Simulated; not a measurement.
Spacing of the highest filled and lowest empty level at the zone centre in eight small model glasses of hand-chosen composition and density, fast-quenched (anions pushed apart in CHGNet runs), each at its PBE geometry, by PBE and by HSE06 (plane waves, PAW). The cells are the first eight to finish that balance their formal charges, show no moments and no lower geometry on charging where those were tested, and have a gap at both levels; defect levels can set the spacings, and exact exchange is cut at the cells' faces.

```tsv
cell	quench by	pressure (GPa)	levels at the gap	PBE (eV)	experiment, tabulated (eV)
Nb20O50	CHGNet	0.0	localised at the filled edge	2.80	-
Si20P2O45	CHGNet	0.0	localised at the filled edge	2.86	-
Hf10Si10O40	CHGNet	0.0	localised at the filled edge	4.38	-
Ti16O32	CHGNet	2.6	localised at the filled edge	2.51	-
Si30O12N32	CHGNet	3.8	localised at the filled edge	2.82	-
Si27O24N20	CHGNet	0.1	localised at the filled edge	2.62	-
Si10Al16O44	CHGNet	0.0	localised at the filled edge	3.94	-
Al32O48	CHGNet	0.0	localised at the filled edge	3.50	-
```

Question: What does HSE06 give, and how does it move these values against PBE?

Answer: Nb20O50 4.19, Si20P2O45 4.50, Hf10Si10O40 6.01, Ti16O32 3.99, Si30O12N32 4.23, Si27O24N20 4.04, Si10Al16O44 5.66, Al32O48 5.17 eV. It raises them by +1.39 to +1.72 eV, +1.55 eV on average. A straight line through the eight gives HSE06 = 1.14 × PBE +1.09 eV, with a scatter of 0.09 eV.
